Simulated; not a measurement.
zinc blende HgSe, (001) cell, on its own PBE lattice.

```
CELL_PARAMETERS angstrom
      4.42790     0.00000     0.00000
      0.00000     4.42790     0.00000
      0.00000     0.00000     6.25722
ATOMIC_POSITIONS crystal
  Hg 0.00000 0.00000 0.00000
  Se 0.50000 0.00000 0.25000
  Hg 0.50000 0.50000 0.50000
  Se 0.00000 0.50000 0.75000
```

Levels used, each named beside its values: PBE (plane waves to 420 eV, PAW); PBE with spin-orbit coupling (plane waves to 420 eV, PAW); HSE06 (plane waves to 420 eV, PAW); HSE06 with spin-orbit coupling (plane waves to 420 eV, PAW). Geometries and values that name no level are of the first. Values not marked SOC have no spin–orbit coupling. Its k-point mesh 7×7×5, Fermi–Dirac width 0.01 eV. HSE06 ran on meshes of its own (5×5×3, 4×4×3); its edges and gaps are taken over the mesh and over extra points off it, mostly where PBE has its edges.

All levels ran on one geometry.

```json
[
 {"level": "PBE", "mesh": "7×7×5", "gap (eV)": "under 0.05", "valence edge over the mean potential (eV)": "–", "conduction edge (eV)": "–"},
 {"level": "HSE06", "mesh": "5×5×3", "gap (eV)": "under 0.05", "valence edge over the mean potential (eV)": "–", "conduction edge (eV)": "–"},
 {"level": "PBE+SOC", "mesh": "7×7×5", "gap (eV)": "under 0.05", "valence edge over the mean potential (eV)": "–", "conduction edge (eV)": "–"},
 {"level": "HSE06+SOC", "mesh": "4×4×3", "gap (eV)": "under 0.05", "valence edge over the mean potential (eV)": "–", "conduction edge (eV)": "–"}
]
```
